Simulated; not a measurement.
Starting geometry of a relaxation of a model of amorphous Hf₁₈O₃₇Ca, as a machine-learned potential (CHGNet) left it. It is a model cell: composition and starting density were chosen by hand, and all elements were melted together.

```
CELL_PARAMETERS angstrom
      8.99280     0.00000     0.00000
      0.00000     8.99280     0.00000
      0.00000     0.00000     8.99280
ATOMIC_POSITIONS crystal
  Hf 0.52021 0.90373 0.88942
  Hf 0.94421 0.35702 0.87940
  Hf 0.84634 0.02799 0.72813
  Hf 0.69374 0.39403 0.62099
  Hf 0.80710 0.28068 0.28468
  Hf 0.06506 0.00269 0.07045
  Hf 0.64141 0.67322 0.39405
  Hf 0.59238 0.51430 0.05682
  Hf 0.42531 0.19452 0.10953
  Hf 0.08057 0.51129 0.48378
  Hf 0.35106 0.78316 0.21328
  Hf 0.18008 0.16587 0.39692
  Hf 0.53280 0.03004 0.47884
  Hf 0.92639 0.90345 0.37271
  Hf 0.97332 0.61268 0.13072
  Hf 0.32496 0.25136 0.73185
  Hf 0.85865 0.67838 0.74528
  Hf 0.20742 0.85471 0.60404
  O  0.40144 0.39927 0.00954
  O  0.41063 0.16978 0.34216
  O  0.43689 0.82404 0.43061
  O  0.75251 0.62670 0.18787
  O  0.63095 0.29049 0.14125
  O  0.98897 0.05130 0.53975
  O  0.30879 0.06876 0.58782
  O  0.47946 0.95573 0.12371
  O  0.70489 0.89569 0.39253
  O  0.35957 0.83138 0.76108
  O  0.15970 0.34545 0.83512
  O  0.01145 0.59612 0.91185
  O  0.97527 0.10886 0.90131
  O  0.14333 0.60075 0.27498
  O  0.48136 0.69951 0.99094
  O  0.92597 0.46812 0.65863
  O  0.66763 0.63555 0.61887
  O  0.94118 0.83260 0.15806
  O  0.69768 0.19455 0.47221
  O  0.01786 0.85093 0.73371
  O  0.20226 0.82358 0.04812
  O  0.73798 0.50944 0.87787
  O  0.78726 0.24029 0.76073
  O  0.75467 0.85086 0.85963
  O  0.91804 0.38584 0.09954
  O  0.20057 0.15711 0.15968
  O  0.22757 0.33782 0.53692
  O  0.61437 0.00483 0.68625
  O  0.17021 0.91687 0.36315
  O  0.92994 0.70651 0.48586
  O  0.41337 0.11189 0.89578
  O  0.01307 0.32397 0.37265
  O  0.48929 0.38247 0.69231
  O  0.72947 0.46013 0.40713
  O  0.91922 0.08924 0.23307
  O  0.47576 0.59853 0.25958
  O  0.21506 0.63424 0.60669
  Ca 0.27647 0.59930 0.86317
```

Level of theory: PBE, scalar-relativistic without spin-orbit coupling (plane waves to 420 eV, PAW). Sampling: the zone centre alone; Fermi-Dirac width 0.02 eV; no spin polarisation. The cell may change its shape at fixed volume.

Bonds are counted up to Hf-Hf 3.34 Å, Hf-O 2.64 Å, Hf-Ca 3.61 Å, O-O 1.58 Å, O-Ca 2.90 Å, Ca-Ca 3.87 Å. Two cations that share two anions don't count as bonded, nor two that share one unless they lie closer than Hf-Hf 3.25 Å, Hf-Ca 3.51 Å, Ca-Ca 3.77 Å.

Problem. What does the relaxation do?

Solution. The energy falls by 26 meV/atom in 26 steps, and the largest force component goes from 0.52 to 0.013 eV/Å. Self-consistency was reached. Stress components of up to 1.4 GPa stay. Mean coordination at one set of cut-offs (metal atoms count anions alone where O, N, F or Cl are present): Hf 6.11 to 6.28, O 3.16 to 3.24, Ca 7.00 to 7.00.

Problem. Which 6 atoms move most, and how (Å, apart from the cell's own change and a common shift)?

Solution. 
| atom | dx | dy | dz |
|---|---|---|---|
| O38 | -0.37 | -0.23 | -0.84 |
| O48 | -0.14 | -0.38 | -0.81 |
| O39 | 0.35 | 0.42 | -0.08 |
| O32 | 0.26 | 0.13 | -0.20 |
| Hf18 | 0.26 | -0.17 | -0.13 |
| Ca56 | 0.20 | -0.22 | -0.11 |
